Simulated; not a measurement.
A bare Al wire along [100], 9 atoms a period, relaxed period 3.811 Å, atoms relaxed at each strain.

| strain | energy (meV a period) | axial force (nN) |
|---|---|---|
| -0.015 | +21.0 | -1.20 |
| +0.015 | +20.7 | +1.12 |

These are PBE (plane waves to 420 eV, PAW) values and carry that method's errors. Mesh 1×1×16. No spin polarisation. Periodic along z alone, with about 11 Å of vacuum beside it. An idealised model, cut from the bulk lattice. Only distortions within the start's symmetry and period were free. Buckling under compression is shut out by symmetry and the short period. Energies are free energies at a Fermi–Dirac width of 0.05 eV, from the unstrained cell.

Largest distance between nuclei across the axis 5.5 Å.

### Question
Work out the axial stiffness dF/dε in two ways, and what it means for a modulus.

### Answer
From the forces: (+1.12 − (-1.20))/0.030 = 77.3 nN. From the energies: (E₊ + E₋)/(ε² c) = 0.0417 eV/(0.015² × 3.811 Å) = 48.63 eV/Å = 77.9 nN. The two agree to within 1 %. A modulus needs an area, which is a convention at this size: a disc as wide as the nuclei (5.5 Å) gives 325 GPa, one 2.5 Å wider 154 GPa.
